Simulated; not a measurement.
The parent structure is BAsO4 (space group I-4, No. 82).

Space group I-4 (No. 82); a = 4.486 Å, b = 4.486 Å, c = 6.812 Å, α = 90.00°, β = 90.00°, γ = 90.00°

```tsv
atom	site	symmetry	x	y	z
B	2d	-4..	0.5000	0.0000	0.2500
As	2a	-4..	0.0000	0.0000	0.0000
O	8g	1	0.3421	0.2246	0.3675
```
(The calculation used a cell of 6 atoms; values per cell refer to that cell.)

The other end (x = 1) is AlAsO$_{4}$ (space group I-4, No. 82; a model cell, its experimental status unchecked): 16.30 Å³/atom, gap 5.37 eV; this end may not be an ambient phase.

Calculations: r2SCAN, no spin-orbit coupling.

Al replaces a fraction x of B; each row is one arrangement (x, atoms in the cell, starting space group or random), fully relaxed.

Half of the B was replaced by Al (x = 0.5, 12 atoms, starting space group C2). Results:

The gap character (in this cell's own zone, which can be folded) amounts to indirect, Y → Γ; the mixing energy comes out as +17 meV/atom (against an end that may be hypothetical); the volume per atom goes up by 1.83 Å³ (11.42 Å³ → 13.25 Å³).

For comparison, the mixing energy in the other runs: x(Al) = 0.5, 12 atoms, P-4 gives +24 meV/atom; x(Al) = 0.5, 12 atoms, P1 gives +24 meV/atom.

These are small ordered cells, not random alloys; other orderings at the same x differ. Whether these cells are dynamically stable was not tested. k-point labels follow each cell's own Brillouin zone.
